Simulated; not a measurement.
The program is run on AlN (P6_3mc, 4 atoms in the cell), and the run fails. The aim is a self-consistent single point with DFT, LDA (PW92), plane waves, PAW files made with PBE.

Cell that was meant: a = 3.0770 Å, b = 3.0770 Å, c = 4.9342 Å, α = 90.00°, β = 90.00°, γ = 120.00°.

Part of the input:

Input:
```yaml
# Al3N2
crystal:
  lattice:
    - [3.07696800, 0.00000000, 0.00000000]
    - [-1.53848400, 2.66473200, 0.00000000]
    - [0.00000000, 0.00000000, 4.93418000]
  atoms:
    - { symbol: Al, position_ang: [1.53848554, 0.88824311, 2.46358673] }
    - { symbol: Al, position_ang: [-0.00000154, 1.77648889, 4.93067673] }
    - { symbol: N, position_ang: [1.53848554, 0.88824311, 4.34558167] }
    - { symbol: N, position_ang: [-0.00000154, 1.77648889, 1.87849167] }
    - { symbol: Al, position_ang: [1.51311286, 0.89661037, 2.42132548] }
basis:
  ecutwfc: 420.0 eV
kpoints:
```

Output (repeated stretches shortened):

```
Error: inconsistent input (scf.occupations.method, magnetization): a σ = 0 step fill (method: fixed, or a smearing width below the step floor) cannot realise an odd electron count (19) without a locked total moment — the per-k integer fill puts the same N_el/2 bands in each spin channel; set magnetization.spin_polarized: true with magnetization.spin_locking.lock_magnetization: hard and an odd magnetization.initial_magnetization (the unpaired electron then fills one channel), or use a smearing method with a finite width, such as fermi_dirac
```

**Question.** From the input and the message shown, name the fault and mend the input.

**Answer.** The fault is one Al atom entered twice, the second time slightly displaced. The message doesn't name the overlap: the extra Al makes the electron count odd (19 instead of 16), which the fixed filling without a locked moment can't take. Changing the smearing or the spin settings, as the message proposes, would leave the wrong atom in place. To fix it, remove the duplicate atom. The program stopped before any SCF iteration.

The sound input it was made from differs as follows (other fixes are possible):
```diff
-# Al3N2
+# AlN
-    - { symbol: Al, position_ang: [1.51311286, 0.89661037, 2.42132548] }
```

With that input, the run converged in 6 iterations: free energy E − TS (on the zero of these files) -1779.7102 eV; top of the valence band (on the code's own zero) 7.18 eV; gap on the k-point mesh 4.51 eV; pressure 2.04 GPa; largest force (vector length) 0.016 eV/Å (DFT, LDA (PW92), plane waves, PAW files made with PBE).

On the sound input: the starting cell comes from a database of computed structures (which also holds hypothetical and non-ambient phases and stackings), without a prior relaxation at this level. Its lattice was rescaled by a random factor within 2.5 % of one. The program's pressure includes its estimate of the finite-basis (Pulay) stress.
